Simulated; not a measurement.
## Several settings converged on BiTeBr (P3m1, 3 atoms in the cell)

```
BiTeBr
1.0
    4.29670     0.00000     0.00000
   -2.14835     3.72105     0.00000
    0.00000     0.00000     6.78735
Bi Te Br
1 1 1
Direct
  0.00000   0.00000   0.01352
  0.33333   0.66667   0.26093
  0.66667   0.33333   0.73292
```

Base method: PBEsol, default PAW files made with PBE (plane waves).

Base settings: basis.ecutwfc = 30.9 Ry; kpoints.mp_grid.grid = 7 7 4; hamiltonian.xc = pbesol; hamiltonian.pseudopotentials = {kind: paw} (the program's default PAW files); scf.occupations.method = fermi_dirac; scf.occupations.width = 0.0007 Ry.

The count of work is k-points × plane waves × bands × iterations; it is no time. Core times come from one kind of shared machine, to one figure; runs under 30 s give none.

**The cutoff for other potential files**

Level: DFT, PBEsol, plane waves, harder PAW files (source: dft) made with PBE.

In this ladder: hamiltonian.pseudopotentials = {kind: paw, source: dft}.

The second cell is the first with its lattice scaled by 0.98.

The mesh stays at the base's, so the ladder's end is converged at best in this setting alone.

The first pressure column holds the program's estimate of the finite-basis (Pulay) stress, which hides part of the cutoff error; the other is without it.

Only quantities that move along the ladder and can be compared are tabulated.

| basis.ecutwfc | free energy less the last step's (meV/atom) | energy of the compressed cell less the first (meV/atom) | pressure (GPa) | pressure without the Pulay estimate (GPa) | largest difference of a force vector from the last step's (eV/Å) | count of work / last |
|---|---|---|---|---|---|---|
| 22.4 Ry | 7444.45 | 52.67 | -0.97 | -156.01 | 0.083 | 0.11 |
| 27.6 Ry | 1362.24 | 4.65 | -0.57 | -38.88 | 0.020 | 0.15 |
| 34.9 Ry | 78.08 | 11.51 | -0.42 | -4.06 | 0.003 | 0.21 |
| 42.6 Ry | 1.08 | 12.29 | -0.40 | -0.48 | 0.000 | 0.28 |
| 50 Ry | 0.35 | 12.28 | -0.40 | -0.41 | 0.000 | 0.35 |
| 59.9 Ry | 0.21 | 12.27 | -0.40 | -0.40 | 0.000 | 0.46 |
| 75 Ry | 0.06 | 12.28 | -0.40 | -0.40 | 0.000 | 0.66 |
| 100 Ry | 0.00 | 12.28 | -0.40 | -0.40 | 0.000 | 1.0 |

Coarsest basis.ecutwfc that holds the pressure within 0.05 GPa of the last step, with all finer ones: 34.9 Ry, at 0.21 of the last step's count of work; the step before is off by 0.16 GPa.

Coarsest basis.ecutwfc that holds the pressure without the Pulay estimate within 1 GPa of the last step, with all finer ones: 42.6 Ry, at 0.28 of the last step's count of work; the step before is off by 3.7 GPa.

Coarsest basis.ecutwfc that holds the forces within 0.005 eV/Å of the last step, with all finer ones: 34.9 Ry, at 0.21 of the last step's count of work; the step before is off by 0.020 eV/Å.

The energy difference between the two cells stays within 1 meV/atom of the last step's from 34.9 Ry on, the total only from 50 Ry on: much of the error is common to both cells and cancels.

At the lowest cutoff the pressure without the Pulay estimate lies 156 GPa under the last step's, the usual sign of Pulay stress in an incomplete plane-wave basis.

**The relaxed cell against the cutoff**

On BiTeBr (P3m1, 3 atoms in the cell): atoms on their sites.

In this ladder: relax = cell and atoms.

The mesh stays at the base's, so the ladder's end is converged at best in this setting alone.

Only quantities that move along the ladder and can be compared are tabulated.

| basis.ecutwfc | relaxed volume (Å³/atom) | relaxation steps | core time / last (rough) |
|---|---|---|---|
| 18.4 Ry | 34.575 | 89 | 3 |
| 21.7 Ry | 34.495 | 20 | 0.9 |
| 26.1 Ry | 34.400 | 8 | 0.5 |
| 30.9 Ry | 34.445 | 6 | 0.4 |
| 37.1 Ry | 34.449 | 6 | 0.5 |
| 46.3 Ry | 34.445 | 6 | 0.7 |
| 61.7 Ry | 34.444 | 6 | 1 |

Coarsest basis.ecutwfc that holds the relaxed volume within 0.034 Å³/atom of the last step, with all finer ones: 30.9 Ry, at about 0.4 of the last step's time; the step before is off by 0.044 Å³/atom.

At the lowest cutoff the cell relaxes to a volume 0.4 % larger than at the highest. The program relaxes on a stress corrected for the finite basis.

On the base run: the starting cell comes from a database of computed structures (which also holds hypothetical and non-ambient phases and stackings), without a prior relaxation at this level. Its lattice was rescaled by up to half a per cent. One atom was moved a little off its site on purpose.

Left out of this page: 1 run of the series stopped by limits of time or memory.

Keys are those of the program.
